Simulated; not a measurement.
Consider Ge$_{2}$Sb$_{2}$Te$_{5}$ in the Petrov stacking, with the Ge layers rather than the Sb layers nearest the van der Waals gap (layer order Te–Sb–Te–Ge–Te–Te–Ge–Te–Sb; space group P-3m1, No. 164; a = 4.2342 Å, c = 17.4364 Å).

Calculations: Kohn–Sham DFT with the PBE-D3(BJ) functional, run with PAW and 420 eV plane waves, no spin-orbit coupling, earlier PAW set.

Base values:

- Band gap = zero
- c/a ratio = 4.118
- Volume per atom = 30.08 Å³

One thing is altered: cell and atoms relaxed at a pressure of 1.8 GPa.

**Question.** What happens to the band gap, c/a ratio and volume per atom?

**Answer.** The band gap remains zero; the c/a ratio shrinks by 0.083 to 4.035; the volume per atom shrinks by 2.03 Å³, from 30.08 Å³ to 28.05 Å³.

With Sb and Te present, leaving out spin-orbit coupling can change the band edges. Load acts through the strain it causes; cell and atoms are relaxed under it. No phonon test of stability was made. The final runs are not spin-polarised. The program warned that a D3 coordination switch lies within reach, so dispersion energies are less smooth here. A zero or small gap of Ge2Sb2Te5 can be the functional's error rather than a property of the material.
